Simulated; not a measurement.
Structures of equal composition on the (113) surface of germanium: 1 pair of surface atoms bonded, Cl on a paired Ge at depth 0.0 Å, H on the other 3 dangling bonds; 1 pair of surface atoms bonded, Cl on a one-bond Ge at depth 0.4 Å, H on the other 3 dangling bonds. The slabs share one bottom face, and each structure is named by its start. These are constructed structures in small cells; real faces may alloy, dewet or reconstruct in larger ones, and not all known structures of the face are among them. Slabs of about 14 Å with all that they carry, Fermi-Dirac smearing of 0.025 eV. Bottom of the slabs: built like the top, H on every dangling bond, free. Relaxed from the named starts with such symmetry as they have, on meshes of like density; energies extrapolated to zero smearing; no spin-orbit coupling, no U. Spin-polarised runs, if any, are marked in brackets, and their order is one that fits the cell; the others ran without spin. Where a second, spin-polarised start was run, the lower counts.

Level of theory: PBE (plane waves to 420 eV, PAW).

Q: Put the candidates in order of energy per 1x1 cell, lowest first, for PBE.

A: 1 pair of surface atoms bonded, Cl on a one-bond Ge at depth 0.4 Å, H on the other 3 dangling bonds (0.000 eV, gap 0.73 eV on the mesh), 1 pair of surface atoms bonded, Cl on a paired Ge at depth 0.0 Å, H on the other 3 dangling bonds (0.013 eV, gap 0.77 eV on the mesh)
